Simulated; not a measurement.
P_Ru in hcp Ru (start: the Ru site; 48-site cell, 4×4×4 shifted sampling), host crystal and elements as references (Δμ(Ru) = 0.00 eV, Δμ(P) = 0.00 eV; P taken from its element, since no compound that bounds it was computed at this level; only phases computed here count, gases as isolated molecules at 0 K). Level of theory: PBE, PAW (plane waves to 420 eV). In charge state 0 (not spin-polarised) the formation energy is 0.43 eV. The crystal has 7.26 × 10^22 Ru sites per cm³.

Problem. Estimate the equilibrium concentration at 900 K in the dilute limit, leaving out vibrational entropy and degeneracy.

Solution. kT = 0.0776 eV; c = N exp(−E_f / kT) = 7.26 × 10^22 × exp(−5.5) ≈ 3 × 10^20 cm^-3. An error of 0.2 eV in E_f moves this by a factor of 13.
